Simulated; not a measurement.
## BaMnO3: magnetic orders

Base system: BaMnO₃ in the cubic perovskite structure (space group Pm-3m, No. 221; ferromagnetic; a cell from a computed database, its experimental status unchecked).

```
CELL_PARAMETERS angstrom
      3.88082     0.00000     0.00000
      0.00000     3.88082     0.00000
      0.00000     0.00000     3.88082
ATOMIC_POSITIONS crystal
  Ba 0.50000 0.50000 0.50000
  Mn 0.00000 0.00000 0.00000
  O  0.50000 0.00000 0.00000
  O  0.00000 0.50000 0.00000
  O  0.00000 0.00000 0.50000
```

Each order is relaxed in cell and atoms; arrows give the starting signs on the magnetic atoms.

Method: PBEsol, no spin-orbit coupling.

Notes on the quantities. energy relative to the base: σ→0; to 0.01 eV only: unlike meshes or grids; space group: of the atoms, moments ignored.

| case | energy relative to the base | volume per atom | space group | band gap |
|---|---|---|---|---|
| base | 0.00 eV/atom | 11.69 Å³ | Pm-3m (No. 221) | zero |
| ↑↓ start, q = (0, 1/2, 1/2), 10 atoms | (withheld) | (withheld) | P4/mmm (No. 123) | zero |
| ↑↓ start, q = (0, 0, 1/2), 10 atoms | -0.01 eV/atom | 11.63 Å³ | P4/mmm (No. 123) | zero |
| ↑↓ start, q = (1/2, 1/2, 1/2), 10 atoms | -0.03 eV/atom | 11.53 Å³ | Pm-3m (No. 221) | 0.37 eV |
| non-magnetic | +0.14 eV/atom | 11.30 Å³ | Pm-3m (No. 221) | zero |

Task: Some entries are withheld; estimate them.

Result: 
- ↑↓ start, q = (0, 1/2, 1/2), 10 atoms, energy relative to the base: -0.02 eV/atom
- ↑↓ start, q = (0, 1/2, 1/2), 10 atoms, volume per atom: 11.58 Å³

The magnetic state is the one reached from the starting moments; the real material's order can differ, and small cells can't hold many antiferromagnetic ones. Stability against distortions was not tested. No Hubbard U is applied, and correlation can decide whether such a compound is a metal. Where the two band edges lie in opposite spin channels, the gap is a spin-flip gap. Spin-polarised in the final run: ↑↓ start, q = (0, 1/2, 1/2), 10 atoms, base, ↑↓ start, q = (0, 0, 1/2), 10 atoms and ↑↓ start, q = (1/2, 1/2, 1/2), 10 atoms; the other runs are not. Many cubic perovskites are stable only at high temperature; tilts and polar distortions were not tested.
